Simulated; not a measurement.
A periodic model of partly ordered In8Ga8Zn8O32 on rock-salt TiN (001): The frame is taken from a snapshot of dynamics held at 300 K (mean kinetic temperature of the stretch 305 K), run with the CHGNet potential and a short-range wall. O and N atoms were pushed apart under 1.9 Å during the dynamics, to hinder bonds among them. The film was packed at a set density and make-up, and crystal atoms are held in the hot stages. The stretch lasted under a few ps.

```xyz
120
Lattice="8.4938 0.0000 0.0000 0.0000 8.4938 0.0000 0.0000 0.0000 18.7914" Properties=species:S:1:pos:R:3 pbc="T T T"
N      2.0182     0.1085     0.3374
N      8.3496     2.2234     0.3108
N      2.0762     4.3015     0.3904
N      8.3245     6.5354     0.2140
N      6.3795     0.0860     0.2894
N      4.0292     2.2846     0.3300
N      6.1069     4.3062     0.4396
N      4.1176     6.4325     0.2500
N      1.9708     2.3157     2.2799
N      8.3228     0.1180     2.3849
N      1.9461     6.4611     2.2302
N      8.2749     4.3062     2.4070
N      6.2047     2.3023     2.4823
N      4.1638     0.1000     2.3551
N      6.2003     6.5377     2.4444
N      4.0156     4.3516     2.3743
N      2.0415     0.2461     4.5066
N      8.3292     2.2797     4.4979
N      1.8850     4.4141     4.4873
N      8.2934     6.5782     4.5883
N      6.3763     0.1670     4.5373
N      4.1024     2.3070     4.4341
N      6.1984     4.4822     4.5775
N      4.1021     6.4735     4.4431
N      1.9184     2.2730     6.5303
N      8.4807     0.2331     6.6684
N      1.9759     6.5685     6.4507
N      8.4442     4.4209     6.5584
N      6.3617     2.3617     6.6730
N      4.3109     0.1910     6.3773
N      6.2251     6.6105     6.4816
N      4.1096     4.4171     6.5031
Ti     8.3611     0.1148     0.2178
Ti     1.9965     2.3295     0.2023
Ti     8.2827     4.3245     0.3611
Ti     1.8622     6.4587     0.0515
Ti     4.1097     0.0612     0.2756
Ti     6.2222     2.2560     0.3059
Ti     4.1363     4.2961    18.7373
Ti     6.2279     6.4450     0.1950
Ti     8.2849     2.2237     2.3921
Ti     1.9996     0.2460     2.4365
Ti     8.3527     6.5413     2.3821
Ti     2.0046     4.4037     2.3558
Ti     4.0693     2.2384     2.2490
Ti     6.2754     0.1575     2.4246
Ti     4.1209     6.5814     2.3270
Ti     6.1890     4.3974     2.4355
Ti     8.3214     0.1329     4.4794
Ti     2.0221     2.3466     4.5004
Ti     8.3878     4.3103     4.5788
Ti     1.8453     6.4710     4.4372
Ti     4.1111     0.1595     4.3729
Ti     6.2592     2.4107     4.5193
Ti     4.0390     4.4509     4.4655
Ti     6.1967     6.5870     4.5140
Ti     8.4743     2.2765     6.6375
Ti     1.9257     0.1047     6.7747
Ti     8.4887     6.5025     6.7614
Ti     1.9602     4.3624     6.6553
Ti     4.1995     2.2175     6.6603
Ti     6.4602     0.2884     6.7683
Ti     4.1383     6.7001     6.6311
Ti     6.1782     4.4466     6.7096
In     7.6778     0.6724    13.7152
In     6.7731     6.2713    10.3031
In     1.4865     3.0156    13.0547
In     1.8257     6.4869    14.3041
In     1.6585     0.1563    12.0326
In     7.0447     3.9077    12.6610
In     1.4380     5.5094    10.1426
In     2.4209     2.0972     9.9557
Ga     6.2339     0.2044    16.7472
Ga     4.1312     4.4502     9.0773
Ga     1.7640     0.3105    16.4932
Ga     5.9500     0.5126    11.1116
Ga     7.3595     3.2065     9.4797
Ga     6.2225     6.3526    14.4036
Ga     4.1333     0.8040    14.2935
Ga     4.0948     4.3767    15.0380
Zn     3.8912     7.9715     9.3352
Zn     1.1885     3.3255    16.2610
Zn     7.0919     3.2110    15.9126
Zn     8.3299     6.3576    16.6767
Zn     8.3843     0.1358     9.0227
Zn     4.4621     2.9655    12.2139
Zn     4.2219     6.5743    16.7872
Zn     4.2337     6.2430    12.1252
O      0.2074     2.1676     8.6857
O      6.0494     4.5573    15.0531
O      5.9395     8.4355    14.7700
O      4.2241     2.6408    14.3136
O      4.1091     6.2562     8.3782
O      2.2860     1.9959    17.1230
O      2.0314     6.8527    16.6597
O      4.1256     6.2821    14.4780
O      8.4436     4.4109    17.0651
O      6.2964     2.3046    10.6509
O      2.3516     0.1404    14.6899
O      6.3417     6.7307    17.0439
O      4.5036     0.9255    12.3683
O      4.3230     0.0122    17.0829
O      8.4168     0.0923    16.9431
O      2.0883     4.3754    14.7119
O      2.2446     4.3547     8.7047
O      8.3816     6.5299     8.8709
O      8.0751     4.4779    10.6833
O      6.2311     0.1023     8.5348
O      4.2105     2.6006     8.6147
O      6.2780     5.9597    12.4368
O      6.2074     4.6307     8.7325
O      5.0010     7.5186    10.7429
O      4.0428     4.4352    16.9185
O      8.4794     2.3138    14.9098
O      6.1451     2.0951    17.1218
O      2.1428     6.4203    12.1073
O      7.6121     8.1786    10.8983
O      8.1537     6.9049    14.6390
O      2.2782     0.1690     8.6046
O      4.1086     4.5580    10.9691
```

The numbers are results of PBE, scalar-relativistic without spin-orbit coupling (plane waves to 420 eV, PAW), not measurements. Sampling: a 2×2×1 Γ-centred mesh; Fermi-Dirac width 0.1 eV; no spin polarisation.

What static pressure (without the ions' kinetic part) does the frame have on this sampling and cutoff?

0.97 GPa

Which atoms bear the largest forces, and how large is the r.m.s. force component?

Ti62 (2.59 eV/Å along [-0.76, -0.43, 0.48]), Ga76 (2.51 eV/Å along [0.43, 0.89, 0.13]), Ti45 (2.50 eV/Å along [0.14, -0.09, 0.99]), Ti51 (2.46 eV/Å along [-0.39, 0.59, -0.71]), N3 (2.30 eV/Å along [-0.51, 0.48, -0.72]), Ti58 (2.09 eV/Å along [0.63, 0.50, -0.59]), N25 (2.03 eV/Å along [1.00, 0.02, 0.00]), N30 (2.02 eV/Å along [-0.67, 0.13, 0.73]). The r.m.s. component is 0.68 eV/Å.
